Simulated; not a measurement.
# How far a parabola holds: energy against volume of antifluorite K2O

System: antifluorite K2O. Method: LDA (PAW). Settings: plane-wave cutoff 520 eV, 10×10×10 k mesh, Fermi–Dirac smearing 0.01 eV, scalar-relativistic PAW data made under PBE. The cell has no free parameter but its volume, all volumes share cutoff and mesh, and the runs aren't spin-polarised. Energies are free energies at the run's smearing, counted from the lowest row; static lattice.

| V (Å³/atom) | E (meV/atom) |
|---|---|
| 18.904 | 4.02 |
| 19.298 | 0.97 |
| 19.692 | 0.00 |
| 20.086 | 0.90 |
| 20.480 | 3.48 |
| 20.873 | ? |

Taking a parabola for E over the 5 complete rows: With u = V - 19.7, the rows have u = -0.7960, -0.4020, -0.0080, 0.3860, 0.7800. Least squares gives E = -0.004 - 0.1952·u + 6.0415·u². Residuals (row less fit): 0.041, -0.081, 0.002, 0.079, -0.039; standard error 0.089 (degrees of freedom: 2). The fitted curve has its minimum at V = 19.7, where E = -0.01. Its curvature is d²E/dV² = 2 × 6.0415 meV/Å⁶, so B = V0·d²E/dV² × 0.1602 = 38.2 GPa.

Predict the withheld E at V = 20.873 from the fit, and compare with the calculation.

u = 1.1730, so E = -0.004 - 0.1952 × 1.1730 + 6.0415 × 1.1730² = 8.080 meV/atom. The calculation gives 7.55 meV/atom, 0.530 meV/atom below the prediction (7.0 % of the range of E in the table). The row lies outside the fitted rows, so this is an extrapolation. From the scatter of the fitted rows alone, a prediction at this place has a standard error of 0.211 meV/atom, so the miss is 2.5 times that.

The residuals are curvature that a parabola lacks, not noise. A solid that stiffens under compression and softens on expansion lies above the parabola at the compressed end and under it at the expanded end, as this row does. A third-order Birch-Murnaghan fit to the whole scan has B0 = 38.0 GPa. Only scans are tabulated whose curvature falls smoothly with volume, and where the parabola meets the shown rows within 5 % of their range and misses the end by 0.1 meV or more.
